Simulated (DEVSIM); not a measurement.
System: Co/ZrO2/p-Ge capacitor, at 400 K.

```tsv
layer (left to right)	material	thickness (nm)	Na (cm⁻³)
1	ZrO2	8.50	-
2	Ge	1700	1.2e17
```

Metal gate on the left, work function 5 eV. Fixed charge at the semiconductor interface -5e11 cm⁻² (in units of +e); interface traps 4.4e12 cm⁻² eV⁻¹, uniform in energy, neutral level at 0.3 of the gap above the valence band.

This is a model device: material constants are rounded textbook-type values typed into the input, and sizes, dopings and lifetimes were drawn at random. Values at 300 K; Nc and Nv go as T^1.5, mobilities as T to minus their exponent, the gap by Varshni's rule with the affinity fixed.

| parameter | ZrO2 | Ge |
|---|---|---|
| gap (eV) | 5.7 | 0.664 |
| affinity (eV) | 2.6 | 4 |
| permittivity | 25 | 16 |
| Nc (cm⁻³) | - | 1.04e19 |
| Nv (cm⁻³) | - | 6e18 |
| Varshni α (eV/K) | - | 0.000477 |
| Varshni β (K) | - | 235 |

Simulated with DEVSIM: 1D Poisson equation in equilibrium, Boltzmann statistics, complete ionisation; no quantum confinement or tunnelling. Metal contacts follow the ideal Schottky-Mott rule: no Fermi-level pinning, no interface dipoles.

The interface trap density was swept, all else fixed.

```csv
interface trap density (cm^-2 eV^-1),threshold voltage (band bending 2φF) (V),flat-band voltage (V),minimum of the low-frequency capacitance (μF/cm²)
0,0.91,0.56,0.265
1e10,0.91,0.56,0.266
1e11,0.91,0.56,0.278
3e11,0.92,0.56,[?]
1e12,0.93,0.55,0.385
2e12,0.94,0.55,0.495
4.4e12,0.98,0.55,0.722
```

Q: Some entries are withheld; supply them.

A: 
- 3e11, minimum of the low-frequency capacitance (μF/cm²): 0.304
